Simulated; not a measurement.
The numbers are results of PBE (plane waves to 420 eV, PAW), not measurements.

Host crystal: wurtzite GaN, with a band gap (PBE, scalar-relativistic without spin-orbit coupling).

Planar average of the electrostatic potential across the slab, in eV from the highest filled level, for Ru on the (0001) surface of wurtzite GaN (2x2 N adatom at H3; a constructed slab, bottom: 3 H on 4 bottom sites), one in a cell of 36 Å², started at the site 'over Ga at depth 1.1 Å #2':

```tsv
z (Å)	V (eV)
5.49	2.34
5.78	2.34
6.07	2.34
6.36	2.34
6.64	2.34
6.93	2.34
7.22	2.34
7.51	2.34
7.80	2.34
8.09	2.33
8.38	2.31
8.67	2.26
8.96	2.15
9.24	1.88
9.53	0.98
9.82	-0.09
10.11	-0.20
10.40	-4.15
10.69	-10.26
10.98	-12.78
11.27	-10.72
11.56	-8.11
11.84	-6.38
12.13	-3.39
12.42	-0.33
12.71	-0.03
13.00	-4.08
13.29	-9.97
13.58	-12.41
13.87	-10.31
14.16	-7.85
14.44	-6.27
14.73	-3.39
15.02	-0.25
15.31	0.24
15.60	-3.59
15.89	-9.46
16.18	-12.20
16.47	-10.31
16.76	-7.83
17.04	-6.33
17.33	-3.58
17.62	-0.33
17.91	0.42
18.20	-3.07
18.49	-8.93
18.78	-12.03
19.07	-10.42
19.36	-7.84
19.64	-6.38
19.93	-3.81
20.22	-0.64
20.51	0.28
20.80	-2.86
21.09	-7.92
21.38	-10.93
21.67	-9.98
21.96	-7.44
22.24	-5.67
22.53	-3.59
22.82	-0.98
23.11	0.94
23.40	0.07
23.69	-2.39
23.98	-3.59
24.27	-2.33
24.56	0.29
24.84	2.50
25.13	3.58
25.42	4.00
25.71	4.19
26.00	4.29
26.29	4.33
26.58	4.35
26.87	4.36
27.16	4.36
27.44	4.37
27.73	4.37
28.02	4.37
28.31	4.37
```

Set-up: 45 atoms, 13.4 Å thick at the start with caps and adatoms under the adsorbate (thin: gaps and levels are the slab's own); mesh 4x4x1; 0.01 eV smearing; dipole correction on; 23 atoms held, the rest relaxed; no symmetry held; spin-polarised, ending with about 2.0 μB a cell; orders that need a larger cell were not tried, no spin-orbit, no U, no dispersion correction. At the end it is bonded to 3 Ga + N. In PBE it is, or lies within 0.03 eV of, the lowest of the starts that converged.

**Question.** The surface cell has an area of 35.88 Å². What dipole along the normal does the step between the two vacuum levels imply?

**Answer.** the top vacuum level lies 2.02 eV above the bottom one; p = −ε₀ A ΔV (ε₀ = 0.005526 e/(V·Å)) gives -0.40 e·Å a cell.
